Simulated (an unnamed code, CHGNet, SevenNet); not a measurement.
# SrO2 (I4/mmm, No. 139; structure not from a measured cell): properties by level of theory

| level (code) | lattice parameter a (Å) | c axis length (Å) |
|---|---|---|
| CHGNet 0.3.0 (CHGNet) | 3.576 | 6.670 |
| SevenNet-l3i5 (SevenNet) | 3.579 | 6.754 |
| PBE (unnamed code) | 3.564 | 6.814 |
| PBEsol (unnamed code) | 3.514 | 6.614 |
| PBE-D4 (unnamed code) | 3.544 | 6.725 |
| HSE06 (unnamed code) | 3.538 | 6.698 |

Caveats: the relaxation could not lower the start's symmetry, so the cell can be a saddle point above a distorted one (CHGNet 0.3.0, SevenNet-l3i5, PBE, PBEsol, PBE-D4, HSE06). The unnamed code's density-functional and Hartree–Fock values are scalar-relativistic unless marked +SOC, with PAW data made under PBE.

Computed values are for the static lattice.

The unnamed code is a quantum-chemistry and plane-wave program.
